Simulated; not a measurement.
Start from SiC in the zinc blende structure (space group F-43m, No. 216; a = 4.3797 Å).

Method: PBE, PAW, cutoff 420 eV, no SOC, earlier PAW set.

Base values:

| Quantity | Result |
|---|---|
| Hole mass | 0.36, 0.59, 0.59 mₑ (at Γ) |
| Band gap | 1.37 eV |

It is then changed as follows: the cell is scaled by 0.9747 in all directions; the atoms relax in the strained cell.

**Question.** How does this affect the hole mass?

**Answer.** The hole mass (degenerate bands, along [100]) becomes 0.40, 0.60, 0.60 mₑ (at Γ) (base: 0.36, 0.59, 0.59 mₑ (at Γ)).

**Question.** Estimate the effect on the band gap.

**Answer.** The band gap decreases by 0.07 eV to 1.30 eV.

**Question.** What does the calculation give for the energy relative to the base after the change?

**Answer.** The energy goes up by 43 meV/atom.

Masses are band curvatures over ±0.01 Å⁻¹ around the edge. Whether these cells are dynamically stable was not tested.
